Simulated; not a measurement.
A self-consistent single point of CuGaSe₂ (P1, 8 atoms in the cell) with the unnamed code.

Method of the run: PBE (plane waves, PAW; the unnamed code).

The change in words: 1 x 1 x 1 supercell, one Se atom moved by 0.02 angstrom along z. Reference geometry:
```xyz
8
Lattice="-2.7910 2.7910 5.4825 2.7910 -2.7910 5.4825 2.7910 2.7910 -5.4825" Properties=species:S:1:pos:R:3 pbc="T T T"
Ga     0.0000     0.0000     5.4825
Ga     2.7910     0.0000     2.7412
Cu     0.0000     0.0000     0.0000
Cu     0.0000     2.7910     2.7412
Se     1.3955     1.3955     6.8531
Se     1.3955    -1.3955     4.1118
Se     1.3955     1.3955     1.3706
Se    -1.3955     1.3955     4.1118
```

Reference input (self-consistent single point, DFT, PBE, plane waves, default PAW files): basis.ecutwfc = 420 eV; kpoints.mp_grid.grid = 4 4 4; hamiltonian.xc = pbe; hamiltonian.pseudopotentials = {kind: paw} (the program's default PAW files); scf.occupations.method = fermi_dirac; scf.occupations.width = 0.01 eV. This run's input differs from it in these lines:

```diff
@@ -13,3 +13,3 @@
     - { symbol: Se, position_ang: [1.39548750, -1.39548750, 4.11183750] }
-    - { symbol: Se, position_ang: [1.39548750, 1.39548750, 1.37061250] }
+    - { symbol: Se, position_ang: [1.39548750, 1.39548750, 1.39061248] }
     - { symbol: Se, position_ang: [-1.39548750, 1.39548750, 4.11183750] }
```

Output, abridged:

```
SCF iter   1: F=—  HF=-42696.361945 eV  |F-HF|=—  |Δ(HF+E_count)|=         —  Δρ=6.31e-4  dr2=7.57e-4  ethr=1.77e-3  ⟨swp⟩=6.0  Hψ=9774  notcnv=0
all-band conjugate gradients solve this SCF's bands
preconditioner: auto → Resta (q_TF=auto, 2.600 Å⁻¹)
SCF iter   2: F=—  HF=-42696.362790 eV  |F-HF|=—  |Δ(HF+E_count)|=   8.44e-4  Δρ=3.85e-4  dr2=2.04e-4  ethr=5.91e-7  ⟨swp⟩=3.0  Hψ=6281  notcnv=0  defer=207
   [... lines left out ...]
SCF iter   4: F=—  HF=-42696.362866 eV  |F-HF|=—  |Δ(HF+E_count)|=   4.27e-6  Δρ=1.90e-4  dr2=3.99e-5  ethr=9.79e-8  ⟨swp⟩=2.0  Hψ=4845  notcnv=0  defer=207
SCF iter   5: F=—  HF=-42696.362791 eV  |F-HF|=—  |Δ(HF+E_count)|=   7.52e-5  Δρ=4.26e-5  dr2=2.61e-6  ethr=3.11e-8  ⟨swp⟩=2.0  Hψ=3077  notcnv=0  defer=207
SCF iter   6: F=—  HF=-42696.362793 eV  |F-HF|=—  |Δ(HF+E_count)|=   2.12e-6  Δρ=1.82e-5  dr2=6.31e-7  ethr=2.04e-9  ⟨swp⟩=2.0  Hψ=3418  notcnv=0  defer=207
SCF iter   7: F=-42696.362794 eV  HF=-42696.362794 eV  |F-HF|=1.94e-8  |Δ(HF+E_count)|=   8.90e-7  Δρ=6.88e-6  dr2=9.86e-8  ethr=7.81e-11  ⟨swp⟩=7.4  Hψ=13233  notcnv=0
SCF 1 converged in 7 iterations: F = -42696.362794 eV  dr2 = 9.86e-8
Free energy (F): -42696.362794 eV
Internal energy: -42696.362794 eV  (E = F + TS)
E sigma→0 (E₀):  -42696.362794 eV
Fermi energy:    9.262918 eV
--- Forces (eV/Å), atoms counted from 1 ---
  atom   1  Ga    -0.03832707    -0.03782075     0.04073703
  atom   2  Ga     0.04036921    -0.03991826     0.04183374
  atom   3  Cu     0.02239467     0.02128188     0.02155631
  atom   4  Cu    -0.02411038     0.02293457     0.02268469
  atom   5  Se     0.38862690     0.00253168     0.00649687
  atom   6  Se     0.00298476    -0.39198000     0.02778895
  atom   7  Se    -0.38899803     0.03785106    -0.18888255
  atom   8  Se    -0.00293971     0.38512226     0.02778531
--- Stress (GPa, compression-positive) ---
        4.206462      -0.132969       0.036647
       -0.132969       4.206284      -0.000207
        0.036647      -0.000207       4.330571
  P = ⅓ Tr σ = 4.2478 GPa (42.478 kbar)
  The stress holds the Pulay correction. Without it, at fixed plane waves, as pw.x and ABINIT print it: P = 4.2075 GPa
```

The run converged in 7 iterations. Against the reference run the free energy is nearly the same (within 1 meV/atom), the pressure hardly changes (4.24 to 4.25 GPa), the largest force goes from 0.389 to 0.434 eV/Å and the gap on the mesh hardly changes (0.311 to 0.312 eV).

The starting cell has typed, rounded lattice constants, without a prior relaxation at this level. Its lattice was rescaled by up to half a per cent. For this run, on top of that: 1 x 1 x 1 supercell, one Se atom moved by 0.02 angstrom along z. With a pressure of about 4 GPa the cell is away from its equilibrium volume at this level. The unnamed code's pressure includes its estimate of the finite-basis (Pulay) stress.

Keys are those of the unnamed code.
